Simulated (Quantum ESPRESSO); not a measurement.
**A worked fit of the energy against the mesh, with one run withheld: GaAs (R3m, 2 atoms in the cell)**

```
CELL_PARAMETERS angstrom
      2.00757    -1.15907     3.27834
      0.00000     2.31814     3.27834
     -2.00757    -1.15907     3.27834
ATOMIC_POSITIONS crystal
  Ga 0.00508 0.00508 0.00508
  As 0.25000 0.25000 0.25000
```

Method: PBEsol, PseudoDojo standard norm-conserving (PBESOL) pseudopotentials (plane waves; Quantum ESPRESSO).

Base settings: ecutwfc = 85 Ry; occupations = smearing; smearing = fd; degauss = 0.00147 Ry; potentials = {Ga: Ga.upf, As: As.upf}; K_POINTS = automatic 5 5 5 0 0 0; conv_thr = 1e-10 Ry; mixing_beta = 0.7.

The last step of the ladder, which sets the zero, is K_POINTS = automatic 18 18 18 0 0 0.

The starting cell has typed, rounded lattice constants, without a prior relaxation at this level. Its lattice was rescaled by up to half a per cent. One atom was moved a little off its site on purpose.

The meshes are centred on Γ.

In a gapped crystal the sum over the mesh converges exponentially with the size of the supercell that the mesh stands for: ln(ΔF) = a + b·N.

| K_POINTS | divisions along the first axis | F less the last step's (meV/atom) | ln of it |
|---|---|---|---|
| automatic 3 3 3 0 0 0 | 3 | 299.98 | 5.704 |
| automatic 4 4 4 0 0 0 | 4 | ? | ? |
| automatic 5 5 5 0 0 0 | 5 | 33.48 | 3.511 |
| automatic 6 6 6 0 0 0 | 6 | 13.49 | 2.602 |
| automatic 7 7 7 0 0 0 | 7 | 5.94 | 1.782 |

Question: Fit the line to the 4 rows given and predict the withheld one.

Answer: Means: x̄ = 5.2500, ȳ = 3.3998. Σ(x − x̄)(y − ȳ) = -8.642 and Σ(x − x̄)² = 8.750, so b = -0.9876 and a = ȳ − b·x̄ = 8.5847; each further division cuts the miss by a factor of 2.7. The largest residual of the fitted rows is 0.14. At x = 4 the line gives 4.634, that is 103 meV/atom. The run gave 93.02 meV/atom, a miss of 9.98 meV/atom (11 %). The table is a window of a longer ladder. The rows were chosen because the form fits them, the withheld one included, so this shows the method and is no test of the form.

Left out of this page: 5 runs of the series outside the window shown, repeating another row's setting, or not comparable.
